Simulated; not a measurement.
SiC (Imm2), PBE with spin-orbit coupling, rigid bands run with an electronic-structure code: Condition of this run: uniaxial stress along [110] of -25 GPa (compression positive) (the target of the relaxation). band gap 0.68 eV, N_c = 5.58e18 cm⁻³ and N_v = 1.49e19 cm⁻³ at 300 K, conductivity masses along z (a = (0.07, 2.25, 2.12) Å; b = (2.25, 0.07, 2.12) Å; c = (2.32, 2.32, 0.00) Å) of 0.619 mₑ (electrons) and 0.631 mₑ (holes). Take k_BT = 0.02585 eV.

What built-in voltage has an abrupt junction with N_A = 1e16 and N_D = 1e17 cm⁻³, all dopants ionised?

V_bi = E_g/e − (k_BT/e) ln(N_c N_v/(N_A N_D)) = 0.68 − 0.02585 × 11.33 = 0.39 V. It follows the computed gap one for one.

Find the intrinsic carrier density and the intrinsic Fermi level.

n_i = √(N_c N_v) exp(−E_g/2k_BT) = 9.12e18 × exp(−13.15) = 1.8e13 cm⁻³. The level lies (k_BT/2) ln(N_v/N_c) = 13 meV from mid-gap (positive towards the conduction band). Each 0.1 eV added to the gap lowers n_i by a factor of 6.9.

A film of it is 3 nm thick, with its normal along the direction named. Estimate the confinement energies in an infinite well.

ħ²π²/(2m t²) = 0.376 eV·nm²/(m/mₑ × t²) gives 67.5 meV for electrons and 66.2 meV for holes, so the gap would widen to about 0.81 eV. Finite barriers and nonparabolic bands lower this, and with several valleys or bands the heaviest mass along the normal sets the lowest level, not this average.

Rigid, parabolic bands with the computed gap; masses take one relaxation time for all states. Geometry: cell and atoms relaxed with PBEsol.
